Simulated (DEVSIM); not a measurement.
Structure: abrupt InP p-n junction, at 250 K.

```tsv
layer (left to right)	material	thickness (μm)	Nd (cm⁻³)	Na (cm⁻³)	τn (s)	τp (s)
1	InP	7.30	-	7.3e17	5.4e-9	5.4e-9
2	InP	89.0	1e17	-	5.4e-9	5.4e-9
```

Left contact: ohmic. Right contact: ohmic. Voltage is applied to the left contact. Recombination: SRH at mid-gap, radiative. Mobility is μmin + (μ − μmin)/(1 + (N/Nref)^α).

This is a model device: material constants are rounded textbook-type values typed into the input, and sizes, dopings and lifetimes were drawn at random. Values at 300 K; Nc and Nv go as T^1.5, mobilities as T to minus their exponent, the gap by Varshni's rule with the affinity fixed.

```
parameter              InP
----------------  --------
gap (eV)             1.344
affinity (eV)         4.38
permittivity          12.5
Nc (cm⁻³)           5.7e17
Nv (cm⁻³)           1.1e19
μn (cm²/Vs)           5200
μp (cm²/Vs)            170
μn,min                 400
μp,min                  10
Nref,n                3e17
Nref,p              4.9e17
αn                    0.47
αp                    0.62
T exponent of μn         2
T exponent of μp         2
B (cm³/s)          1.2e-10
Varshni α (eV/K)  0.000363
Varshni β (K)          162
```

Model (solved in DEVSIM): 1D drift-diffusion, Boltzmann statistics, complete ionisation; no tunnelling, impact ionisation, image-force lowering or self-heating.

The minority lifetime in layer 2 was swept, all else fixed.

| minority lifetime in layer 2 (s) | dark forward voltage at 1 A/cm² (V) | dark forward voltage at 100 A/cm² (V) |
|---|---|---|
| 1.6e-10 | 1.054 | 1.186 |
| 5.4e-10 | 1.067 | 1.192 |
| 1.6e-9 | 1.078 | 1.198 |
| 5.4e-9 | 1.087 | 1.205 |
| 1.6e-8 | 1.093 | 1.211 |
| 5.4e-8 | 1.098 | 1.214 |
| 1.6e-7 | 1.100 | 1.216 |

From the first row to the last the dark forward voltage at 1 A/cm² goes from 1.054 to 1.100. From the first row to the last the dark forward voltage at 100 A/cm² goes from 1.186 to 1.216.
